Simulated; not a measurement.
**HfO2 under a change: Sm on a Hf site**

Base system: a 12-atom supercell of HfO2 (space group P4_2/nmc, No. 137; a = 3.6044 Å, c = 5.2643 Å) at its relaxed geometry.

It is then changed as follows: one Hf atom is replaced by Sm, atoms relaxed at fixed cell, starting from a slightly rattled geometry.

Calculations: PBE (PAW; 420 eV plane waves; no spin-orbit coupling). Γ-centred 5×5×5 mesh, Fermi–Dirac width 0.01 eV.

| quantity | base | changed | shift |
|---|---|---|---|
| pressure | 0.0 GPa | 7.3 GPa | +7.3 GPa |
| largest displacement of a host atom from its site in the perfect cell | – | 0.22 Å | – |
| mean distance from the defect site to its nearest host atoms | 2.07 Å | 2.27 Å | +0.20 Å |

Cost of the whole job for the changed cell (relaxation, final SCF and bands): roughly 29 core-minutes.

The magnetic state is the one reached from the starting moments; the real material's order can differ, and small cells can't hold many antiferromagnetic ones. Open 4f shells without U are poorly described, and the f state was not checked. The cell is small, so the values are those of an ordered compound at a high defect concentration; dilute-limit values will differ. No Hubbard U is applied, and correlation can decide whether such a compound is a metal. The defect cell is spin-polarised and ends with 4.0 μB. This is not the structure that HfO2 has at room temperature and ambient pressure.
